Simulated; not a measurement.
Input for BN 3C with extrinsic stacking, 10 layers:

Input:
```yaml
crystal:
  lattice:
    - [2.563050381, 0.0, 0.0]
    - [-1.28152519, 2.21966674, -0.000000018]
    - [0.0, -0.000000168, 20.927218528]
  atoms:
    - { symbol: B, position: [0.0, 0.0, 0.0] }
    - { symbol: N, position: [0.0, 0.0, 0.075] }
    - { symbol: B, position: [0.3333333, 0.6666667, 0.1] }
    - { symbol: N, position: [0.3333333, 0.6666667, 0.175] }
    - { symbol: B, position: [0.6666667, 1.3333333, 0.2] }
    - { symbol: N, position: [0.6666667, 1.3333333, 0.275] }
    - { symbol: B, position: [0.0, 0.0, 0.3] }
    - { symbol: N, position: [0.0, 0.0, 0.375] }
    - { symbol: B, position: [0.3333333, 0.6666667, 0.4] }
    - { symbol: N, position: [0.3333333, 0.6666667, 0.475] }
    - { symbol: B, position: [0.6666667, 1.3333333, 0.5] }
    - { symbol: N, position: [0.6666667, 1.3333333, 0.575] }
    - { symbol: B, position: [0.0, 0.0, 0.6] }
    - { symbol: N, position: [0.0, 0.0, 0.675] }
    - { symbol: B, position: [0.3333333, 0.6666667, 0.7] }
    - { symbol: N, position: [0.3333333, 0.6666667, 0.775] }
    - { symbol: B, position: [0.6666667, 1.3333333, 0.8] }
    - { symbol: N, position: [0.6666667, 1.3333333, 0.875] }
    - { symbol: B, position: [0.3333333, 0.6666667, 0.9] }
    - { symbol: N, position: [0.3333333, 0.6666667, 0.975] }
basis:
  ecutwfc: 420
  ecutrho_ratio: 4
  xc_grid: 2
kpoints:
  mp_grid: { grid: [9, 9, 2] }
hamiltonian:
  xc: pbe
  dispersion: none
  pseudopotentials: { kind: paw }
scf:
  n_extra_bands: 10
  occupations: { method: fermi_dirac, width: 0.01 }
output:
  forces: true
  stress: true
  eigenstates:
    kpoints:
      - [0, 0, 0]
      - [0.5, 0, 0]
      - [0.5, 0, 0.5]
    e_range: [-4.0, 6.0]
    localisation: true
relax:
  f_tol: 0.01
  max_steps: 60
  cell: { fix: [a, b, gamma], stress_tol: 0.03 }
```

Method: PBE (plane waves to 420 eV, PAW). Spin–orbit coupling is left out. Its k-point mesh 9×9×2, Fermi–Dirac width 0.01 eV.

### Question
Write the closing report of this run, without the band table and long remarks, to eight decimals at most.

### Answer
```
SCF converged after 8 iterations
Free energy (F): -5422.700618 eV
Harris-Foulkes:  -5422.700618 eV  (|F-HF|=0.00e0)
Internal energy: -5422.700618 eV  (E = F + TS)
E sigma→0 (E₀):  -5422.700618 eV
Fermi energy:    13.437481 eV
--- Per-component energies (eV) ---
  E_band       = 255.793384
  E_kinetic    = 1850.530166
  E_local      = -1764.879114  (includes V_loc(G=0)·N_el)
  E_nonlocal   = 565.060462
  E_hartree    = 494.700375
  E_xc         = -933.106312
  E_vxc        = -1160.521468  (∫ρ·V_xc dr)
  E_paw        = -2063.945609  (= ΣΔE_a)
  E_vpaw       = -223.798424  (= ΣTr[D̂ρ^β])
  E_aug_tail   = 0.001014  (compensation charges beyond the density's cutoff)
  E_ewald      = -3571.061601
  E_smearing   = 0.000000  (= −TS)
  E_closure    = 0.000000  (closes the sum)
  Σ components = -5422.700618   (vs F -5422.700618, Δ=0.00e0)
--- Forces (eV/Å), atoms counted from 1 ---
  atom   1  B      0.00000000     0.00000000     0.00005545
  atom   2  N      0.00000000    0.00000000    -0.00016220
  atom   3  B     0.00000000     0.00000000     0.00028347
  atom   4  N      0.00000000    0.00000000    -0.00008900
  atom   5  B     0.00000000    0.00000000    -0.00008368
  atom   6  N     0.00000000     0.00000000     0.00004828
  atom   7  B     0.00000000    0.00000000    -0.00008170
  atom   8  N      0.00000000     0.00000000     0.00016801
  atom   9  B     0.00000000    0.00000000    -0.00020781
  atom  10  N      0.00000000     0.00000000     0.00019305
  atom  11  B     0.00000000    0.00000000    -0.00022572
  atom  12  N      0.00000000     0.00000000     0.00031259
  atom  13  B     0.00000000    0.00000000    -0.00024912
  atom  14  N      0.00000000    0.00000000    -0.00000412
  atom  15  B     0.00000000     0.00000000     0.00014677
  atom  16  N      0.00000000    0.00000000    -0.00008489
  atom  17  B     0.00000000     0.00000000     0.00005326
  atom  18  N      0.00000000    0.00000000    -0.00011621
  atom  19  B      0.00000000     0.00000000     0.00033691
  atom  20  N     0.00000000    0.00000000    -0.00029373
  max |Σ_I F_I| component: 3.99e-7 eV/Å
--- Stress (GPa, compression-positive) ---
       -0.725692      0.000000       0.000000
       0.000000      -0.725692       0.000000
        0.000000       0.000000       0.000308
  P = ⅓ Tr σ = -0.4837 GPa (-4.837 kbar)
--- Relaxed structure (5 steps of the walk, 5 accepted, 2 SCFs on fresh bases) ---
  F+E_penalty+E_count = -5422.70061782 eV   max|allowed force component| = 3.369e-4 eV/Å   (the final SCF, on the basis selected at the relaxed cell)
  cell:  # Å, volume = 119.2633 Å³
    - [2.56305038, 0.0, 0.0]
    - [-1.28152519, 2.21966674, 0.0]
    - [0.0, 0.0, 20.96341341]
  atoms:
    - { symbol: B, position: [0.0, 0.0, 5.85210054e-5] }
    - { symbol: N, position: [0.0, 0.0, 0.07552640] }
    - { symbol: B, position: [0.33333333, 0.66666667, 0.10059531] }
    - { symbol: N, position: [0.33333333, 0.66666667, 0.17543390] }
    - { symbol: B, position: [0.66666667, 1.33333333, 0.20038727] }
    - { symbol: N, position: [0.66666667, 1.33333333, 0.27527206] }
    - { symbol: B, position: [0.0, 0.0, 0.30021503] }
    - { symbol: N, position: [0.0, 0.0, 0.37510382] }
    - { symbol: B, position: [0.33333333, 0.66666667, 0.40004576] }
    - { symbol: N, position: [0.33333333, 0.66666667, 0.47493495] }
    - { symbol: B, position: [0.66666667, 1.33333333, 0.49987670] }
    - { symbol: N, position: [0.66666667, 1.33333333, 0.57476592] }
    - { symbol: B, position: [0.0, 0.0, 0.59970762] }
    - { symbol: N, position: [0.0, 0.0, 0.67459817] }
    - { symbol: B, position: [0.33333333, 0.66666667, 0.69952873] }
    - { symbol: N, position: [0.33333333, 0.66666667, 0.77440205] }
    - { symbol: B, position: [0.66666667, 1.33333333, 0.79954596] }
    - { symbol: N, position: [0.66666667, 1.33333333, 0.87502093] }
    - { symbol: B, position: [0.33333333, 0.66666667, 0.90007905] }
    - { symbol: N, position: [0.33333333, 0.66666667, 0.97490186] }
```

Cost: roughly 70 core-seconds.
